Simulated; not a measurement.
## cubic KMgF3 (0 0 1) on cubic KTaO3 (0 0 1) (film strained to the substrate, started from cuts of the bulks and a machine-learned relaxation; metallic at this level, with no gap by band count)

A periodic stack without vacuum, cubic KMgF3 (0 0 1) on cubic KTaO3 (0 0 1) (film strained to the substrate, started from cuts of the bulks and a machine-learned relaxation; metallic at this level, with no gap by band count): substrate slab K4O10Ta3, film Mg3F8K2, surface cells [[0, 1], [-1, 0]] and [[0, 1], [-1, 0]], film strained by -0.7 and -0.7 %, outermost planes KO/KO and FMg/FMg as cut, which need not be the usual terminations. Here they put the substrate slab off its formula: with one KO plane more than TaO2 planes it is an electron short of closed shells, so the stack is metallic because of this cut, though both bulks are insulators.

The start was prepared with a machine-learned potential, and the result is one local minimum, with the in-plane cell held and forces under 0.04 eV/Å; the film can end far from its bulk form.

Computed with PBE (plane waves to 420 eV, PAW). Scalar-relativistic, without spin–orbit coupling; the runs are not spin-polarised; PBE gaps are too small against experiment. Its k-point mesh 6×6×1, Fermi–Dirac width 0.05 eV.

```
Quantity                                                                                   Value
-------------------------------------------------------------------------------  ---------------
interface area                                                                           16.2 Å²
period                                                                                   24.49 Å
gaps between the outermost planes at the two interfaces                          1.88 and 1.88 Å
K–Mg contacts across the interfaces within 1.22 times the sum of covalent radii   8, mean 3.41 Å
F–K contacts across the interfaces within 1.22 times the sum of covalent radii    8, mean 2.78 Å
K–K contacts across the interfaces within 1.22 times the sum of covalent radii    2, mean 3.95 Å
Mg–O contacts across the interfaces within 1.22 times the sum of covalent radii   2, mean 2.13 Å
```

```xyz
30
Lattice="4.0241 -0.0004 0.1608 -0.0059 4.0204 0.1870 3.0409 2.8778 24.7885" Properties=species:S:1:pos:R:3 pbc="T T T"
K      4.2748     5.0221     1.2016
O      2.2557     3.0001     1.2771
K      4.1067     4.8256     5.4080
Ta     2.1812     2.9134     3.1408
O      4.1879     2.9066     3.3548
O      2.1728     4.9171     3.3687
O      2.0947     2.8123     5.3047
K      3.9426     4.6344     9.5113
Ta     2.0158     2.7199     7.2857
O      4.0276     2.7197     7.3660
O      2.0124     4.7301     7.3791
O      1.9363     2.6277     9.2665
K      3.7744     4.4381    13.7172
Ta     1.8498     2.5267    11.4307
O      3.8673     2.5332    11.3775
O      1.8522     4.5435    11.3897
O      1.7753     2.4399    13.2945
Mg     5.7143     2.3398    15.5814
F      3.7008     2.3385    15.5360
F      5.7099     4.3484    15.7098
K      3.6167     4.2535    17.6602
Mg     5.5509     2.1486    19.6667
F      3.5388     2.1488    19.5863
F      5.5479     4.1588    19.7602
F      5.6323     2.2439    17.6315
K      3.4551     4.0645    21.6988
Mg     5.3875     1.9574    23.7520
F      3.3768     1.9589    23.6369
F      5.3859     3.9692    23.8109
F      5.4694     2.0532    21.7020
```
